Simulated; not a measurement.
Hf: response to strain

Take Hf in the hcp (Mg type) structure (space group P6_3/mmc, No. 194; a = 3.204 Å, c = 5.073 Å; relaxed with 0.1 eV smearing) as the base. Axes: x lies along a and z along c of the hexagonal cell.

Strains are applied to the cell and any free atomic positions relax.

Method: PBE/PAW, spin-orbit coupling left out.

Candidates:
(a) uniaxial strain ε_xx = −3.00 %
(b) uniaxial strain ε_xx = −1.00 %
(c) uniaxial strain ε_xx = −0.50 %
(d) uniaxial strain ε_xx = +2.50 %
(e) uniaxial strain ε_xx = −2.00 %

Notes on the quantities. energy relative to the base: free energy F.

Task: Order them by energy relative to the base, highest first.

Result: (a) uniaxial strain ε_xx = −3.00 % (+12 meV/atom), (d) uniaxial strain ε_xx = +2.50 % (+7.2 meV/atom), (e) uniaxial strain ε_xx = −2.00 % (+5.1 meV/atom), (b) uniaxial strain ε_xx = −1.00 % (+1.3 meV/atom), (c) uniaxial strain ε_xx = −0.50 % (+0.3 meV/atom)

No phonon test of stability was made. The final runs are not spin-polarised.
